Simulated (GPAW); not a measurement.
Short convergence ladders for GaSb (R3m, 2 atoms in the cell)

```
CELL_PARAMETERS angstrom
      0.00000     3.06525     3.06525
      3.06525     0.00000     3.06525
      3.06525     3.06525     0.00000
ATOMIC_POSITIONS crystal
  Ga 0.00471 0.00471 0.00471
  Sb 0.25000 0.25000 0.25000
```

Base method: PBEsol, GPAW PAW datasets PBEsol (made by gpaw-setup) (plane waves; GPAW 25.7.0).

Base settings: mode = pw; ecut = 550 eV; xc = PBEsol; kpts = 4 4 4; mesh shift (steps) = 0 0 0; occupations.name = fermi-dirac; occupations.width = 0.02 eV; nbands = -6; convergence.bands = -4; symmetry.symmorphic = false.

The count of work is k-points × plane waves × bands × iterations; it is no time. Core times come from one kind of shared machine, to one figure; runs under 30 s give none.

**The k-point mesh**

Moved along: nbands, convergence.bands.

Only quantities that move along the ladder and can be compared are tabulated.

```csv
kpts,free energy less the last step's (meV/atom),pressure (GPa),largest difference of a force vector from the last step's (eV/Å),count of work / last,core time / last (rough)
2 2 2,1197.40,8.96,0.379,0.0042,–
4 4 4,99.69,0.30,0.043,0.012,–
5 5 5,38.02,-0.18,0.020,0.020,–
7 7 7,7.60,-0.41,0.007,0.043,–
9 9 9,2.02,-0.45,0.003,0.083,0.09
11 11 11,0.65,-0.46,0.001,0.14,0.10
12 12 12,0.39,-0.46,0.001,0.18,0.2
22 22 22,0.00,-0.47,0.000,1.0,1
```

Coarsest kpts that holds the pressure within 1 GPa of the last step, with all finer ones: 4 4 4, at 0.012 of the last step's count of work; the step before is off by 9.4 GPa.

Coarsest kpts that holds the forces within 0.01 eV/Å of the last step, with all finer ones: 7 7 7, at 0.043 of the last step's count of work; the step before is off by 0.020 eV/Å.

Coarsest kpts that holds the free energy within 5 meV/atom of the last step, with all finer ones: 9 9 9, at 0.083 of the last step's count of work and about 0.09 of the last step's time; the step before is off by 7.6 meV/atom.

**The k-point mesh at a smearing width of 0.3 eV**

In this ladder: occupations.width = 0.3 eV; nbands = -8; convergence.bands = default.

Only quantities that move along the ladder and can be compared are tabulated.

```tsv
kpts	free energy less the last step's (meV/atom)	pressure (GPa)	largest difference of a force vector from the last step's (eV/Å)	count of work / last	core time / last (rough)
3 3 3	262.88	1.89	0.057	0.011	–
4 4 4	80.37	0.52	0.028	0.022	–
5 5 5	26.91	0.07	0.016	0.035	–
6 6 6	9.53	-0.11	0.010	0.055	–
10 10 10	0.15	-0.25	0.001	0.20	0.3
15 15 15	0.00	-0.26	0.000	0.59	1.0
18 18 18	0.00	-0.26	0.000	1.0	1
```

Coarsest kpts that holds the pressure within 0.1 GPa of the last step, with all finer ones: 10 10 10, at 0.20 of the last step's count of work and about 0.3 of the last step's time; the step before is off by 0.15 GPa.

Coarsest kpts that holds the forces within 0.005 eV/Å of the last step, with all finer ones: 10 10 10, at 0.20 of the last step's count of work and about 0.3 of the last step's time; the step before is off by 0.010 eV/Å.

Coarsest kpts that holds the free energy within 0.5 meV/atom of the last step, with all finer ones: 10 10 10, at 0.20 of the last step's count of work and about 0.3 of the last step's time; the step before is off by 9.5 meV/atom.

**The width of cold smearing**

In this ladder: kpts = 7 7 7; occupations.name = marzari-vanderbilt; nbands = -8; convergence.bands = default.

Narrow widths need finer meshes than wide ones. With Fermi-Dirac smearing of 0.02 eV this mesh is itself off by 7.6 meV/atom, more than the whole spread below, so the differences can mix the effect of the width with mesh error.

Only quantities that move along the ladder and can be compared are tabulated; pressure and forces are left out, as mesh noise rules them at narrow widths.

```tsv
occupations.width	free energy less the last step's (meV/atom)
0.5 eV	4.07
0.3 eV	1.18
0.2 eV	0.30
0.1 eV	-0.03
0.05 eV	0.00
```

Widest occupations.width that holds the free energy within 2 meV/atom of the last step, with all finer ones, on this mesh only: 0.3 eV; the step before is off by 4.1 meV/atom. A finer mesh may give another width.

On the base run: the starting cell has typed, rounded lattice constants, without a prior relaxation at this level. Its lattice was rescaled by up to half a per cent. One atom was moved a little off its site on purpose. The run gives no clean gap (levels at the Fermi energy touch, overlap or are partly filled at this smearing), which alone does not show that the compound is a metal. Without a gap this mesh is coarse (it stands for a supercell whose shortest vector is 17 Å).

Left out of this page: 2 runs of the series outside the window shown, repeating another row's setting, or not comparable; 1 run of the series unsound by tests on forces, stress, charge or solver warnings.
